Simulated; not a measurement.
# PtAl2: strain along the normal

PtAl2 (fluorite, Fm-3m, 17.086 Å³/atom at rest) under an equal strain ε in the (111) plane with the normal axis free, as in a coherent film. PBEsol in a plane-wave DFT program (PAW, default set), 420 eV, 17×17×17 Γ-centred mesh, Fermi-Dirac smearing 0.10 eV; ions are relaxed within the symmetry of each cell.

Here s stands for strain and y for normal strain.

```
strain (%)  normal strain (%)
----------  -----------------
-2.50                       ?
-1.25                    1.36
-0.83                    0.89
-0.42                    0.45
0.00                     0.00
0.42                    -0.43
0.83                    -0.85
1.25                    -1.27
```

Taking a straight line for y over the 7 complete rows: Means: s 0, y 0.021. About the means, the sum of products is -5.1013 and the sum of squares of s is 4.8556; the slope is their ratio. Least squares gives y = 0.021 - 1.0506·s. Residuals (row less fit): 0.026, -0.003, -0.012, -0.021, -0.010, 0.001, 0.022; standard error 0.019 (degrees of freedom: 5). The slope, -1.05 ± 0.01, is the elastic response of the normal axis.

### Question
What does the fit predict for y at s = -2.50, and how far is the calculated value from it?

### Answer
y = 0.021 - 1.0506 × (-2.50) = 2.647%. The calculation gives 2.83%, 0.183% above the prediction (4.5 % of the range of y in the table). The row lies outside the fitted rows, so this is an extrapolation. From the scatter of the fitted rows alone, a prediction at this place has a standard error of 0.030%, so the miss is 6.1 times that.

One order more, fitted to all 13 runs of the series, follows each within 0.01, so the miss is the next term of a smooth law. In a metal these values are sensitive to mesh and smearing; energies are taken to zero smearing, stresses follow the free energy. Rows are the converged runs of the series near zero and its far end; series whose fitted rows scatter by over a few per cent of the range, as at a crossing or softening among them, aren't shown in this form. Most that stay on the fit to the last digits aren't either.
